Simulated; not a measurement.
The reference is Li$_{2}$S in the anti-fluorite structure (space group Fm-3m, No. 225).

```yaml
crystal:
  lattice:
    - [0.00000, 2.85283, 2.85283]
    - [2.85283, 0.00000, 2.85283]
    - [2.85283, 2.85283, 0.00000]
  atoms:
    - { symbol: Li, position: [0.25000, 0.25000, 0.25000] }
    - { symbol: Li, position: [0.75000, 0.75000, 0.75000] }
    - { symbol: S, position: [0.00000, 0.00000, 0.00000] }
```

Cartesian axes are those of the cell as printed.

Computed with PBE, no SOC.

Strains are applied to the cell and any free atomic positions relax; under biaxial strain the out-of-plane vector relaxes too.

One change was made to it. Results:

```tsv
quantity	base	after
smallest direct gap	4.25 eV	4.14 eV
band gap	3.39 eV	3.33 eV
electron mass	0.64 mₑ along k, 0.34 mₑ across (at X)	0.62 mₑ along k, 0.35 mₑ across (at X)
```

### Question
Which change produced these results?
A) biaxial strain +2.00 %, plane normal [001], relaxed out of plane
B) biaxial strain +1.00 %, plane normal [001], relaxed out of plane
C) biaxial strain −0.50 %, plane normal [001], relaxed out of plane
D) biaxial strain −1.00 %, plane normal [001], relaxed out of plane

### Answer
B, biaxial strain +1.00 %, plane normal [001], relaxed out of plane. For comparison, the electron mass in the other runs: biaxial strain −0.50 %, plane normal [001], relaxed out of plane gives 0.62 mₑ along k, 0.34 mₑ across (at X); biaxial strain −1.00 %, plane normal [001], relaxed out of plane gives 0.62 mₑ along k, 0.34 mₑ across (at X); biaxial strain +2.00 %, plane normal [001], relaxed out of plane gives 0.61 mₑ along k, 0.36 mₑ across (at X).

Masses are band curvatures over ±0.01 Å⁻¹ around the edge. Along k means along the line from Γ to the band edge. Stability against distortions was not tested.
